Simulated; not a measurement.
The parent structure is InP in the CsCl type structure (space group Pm-3m, No. 221; a = 3.4494 Å; a hypothetical phase, not in the database extracts checked; relaxed with 0.1 eV smearing). Axes: x, y, z lie along the cube axes.

(Cell as relaxed with PBE.)

Levels (PAW): PBE (420 eV, no SOC); PBEsol (420 eV, no spin-orbit coupling).

Each level relaxes its own structure.

| base | PBE | PBEsol |
|---|---|---|
| volume per atom | 20.52 Å³ | 19.44 Å³ |
| lattice parameter a | 3.449 Å | 3.388 Å |
| band gap | zero | zero |

It is then changed as follows: biaxial strain +0.32 %, plane normal [001], relaxed out of plane (Cartesian); in-plane vectors clamped, the third vector and the atoms free.

```tsv
quantity	PBE	PBEsol
shortest interatomic distance	2.988 Å	[?]
energy relative to the base (free energy F)	0.0 meV/atom	[?]
in-plane normal stress (compression positive)	-0.06 GPa	[?]
```

What does PBEsol give?


- shortest interatomic distance, PBEsol: 2.935 Å
- energy relative to the base (free energy F), PBEsol: 0.0 meV/atom
- in-plane normal stress (compression positive), PBEsol: -0.08 GPa

PBE's shortest interatomic distance lies 0.053 Å above PBEsol's (1.8 %); the two agree on the energy relative to the base. Neither level is exact; PBEsol is the comparison here, not a measurement.

Whether these cells are dynamically stable was not tested. All final runs are without spin polarisation.
